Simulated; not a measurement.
Start from MgS in the rock salt structure (space group Fm-3m, No. 225; a = 5.1551 Å). Axes: x, y, z lie along the cube axes.

All numbers come from an electronic-structure code, PBE-D3(BJ), PAW, cutoff 420 eV, spin-orbit coupling left out.

Strains are applied to the cell and any free atomic positions relax; under biaxial strain the out-of-plane vector relaxes too; under stress the whole cell relaxes.

One change was made to it. Results:

The volume per atom goes up by 0.09 Å³ (17.13 Å³ → 17.22 Å³); the valley order (the lowest conduction-band minima on the path, energy above the VBM, named in the base's zone) becomes X along [001] 2.81 eV; X along [100] 2.84 eV; Γ 3.89 eV (base: X along ⟨100⟩ 2.85 eV; Γ 3.95 eV); the electron mass becomes 0.52 mₑ along k, 0.30 mₑ across (at X) (base: 0.53 mₑ along k, 0.29 mₑ across (at X)).

Task: What was done to the base?
A. biaxial strain +0.36 %, plane normal [001], relaxed out of plane
B. uniaxial stress, 3 GPa tension along z
C. isotropic strain +2.06 %

Result: A, biaxial strain +0.36 %, plane normal [001], relaxed out of plane. For comparison, the valley order in the other runs: isotropic strain +2.06 % gives X along ⟨100⟩ 2.72 eV; Γ 3.47 eV; uniaxial stress, 3 GPa tension along z gives X along [100] 2.70 eV; X along [001] 2.85 eV; Γ 3.76 eV.

The levels and masses belong to the bands next to the band gap. Effective masses come from finite differences of ±0.01 Å⁻¹. Along k means along the line from Γ to the band edge. Stability under load was not tested beyond the relaxation. The base started in Pnma and relaxed to Fm-3m at this level.
